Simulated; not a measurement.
A working input for a sheet of TiSe₂ (3 atoms in the cell) (DFT, PBE, plane waves, PAW files):

Input:
```yaml
crystal:
  lattice:
    - [3.63554300, 0.00000000, 0.00000000]
    - [-1.81777200, 3.14847300, 0.00000000]
    - [0.00000000, 0.00000000, 16.94002300]
  atoms:
    - { symbol: Ti, position: [0.00000000, 0.00000000, 0.50000000] }
    - { symbol: Se, position: [0.33333300, 0.66666700, 0.58677700] }
    - { symbol: Se, position: [0.66666700, 0.33333300, 0.41322300] }
kpoints:
  mp_grid:
    grid: [7, 7, 1]
hamiltonian:
  xc: pbe
  pseudopotentials:
    paw: { folder: ./paw }
    kind: paw
scf:
  occupations:
    method: gaussian
    width: 0.1
output:
  forces: true
  eigenvalues: true
  stress: true
```

The run converged in 8 iterations: free energy E − TS (on the zero of these files) -13441.1520 eV; Fermi level (on the code's own zero) -0.40 eV; pressure averaged over the cell with its vacuum -0.12 GPa; largest force (vector length) 0.417 eV/Å. Each of these slips is then made, one at a time:

(1)
```diff
+    - { symbol: Se, position: [0.56021800, 0.30772300, 0.39213700] }
```

(2)
```diff
-    - [0.00000000, 0.00000000, 16.94002300]
+    - [0.00000000, 0.00000000, 6.44000900]
-    - { symbol: Se, position: [0.33333300, 0.66666700, 0.58677700] }
-    - { symbol: Se, position: [0.66666700, 0.33333300, 0.41322300] }
+    - { symbol: Se, position: [0.33333300, 0.66666700, 0.72826100] }
+    - { symbol: Se, position: [0.66666700, 0.33333300, 0.27173900] }
```

(3)
```diff
-    method: gaussian
+    method: mv
```

**Question.** How does each altered input end?

**Answer.** 
(1) One atom entered twice, the second time at a slightly shifted position, so that two Se atoms nearly coincide. The run converged in 13 iterations without an error; against the sound input the largest force goes from 0.417 to 11800 eV/Å.

(2) Too little vacuum between periodic images. The run converged in 11 iterations without an error; against the sound input the free energy falls by 16.4 meV/atom and the largest force moves little (0.417 to 0.427 eV/Å).

(3) A value that the program does not know. The program stopped before any SCF iteration.
```
Error: YAML parse error: error: line 20 column 13: unknown occupation method `mv` (expected fermi_dirac | gaussian | methfessel_paxton | cold | fixed | tetrahedron | tetrahedron_uncorrected | explicit)
  --> <input>:20:13
   |
18 | scf:
19 |   occupations:
20 |     method: mv
   |             ^ unknown occupation method `mv` (expected fermi_dirac | [...]
```

The starting cell was generated: these elements placed on a structure prototype, without a prior relaxation; it need not be a known phase or ordering of this composition. Its lattice was rescaled in the plane by a random factor within 2.5 % of one. Spin polarisation is off, so a magnetic state, if there is one, cannot be reached.

Left out of this page: 4 runs of the series outside the window shown, repeating another row's setting, or not comparable.
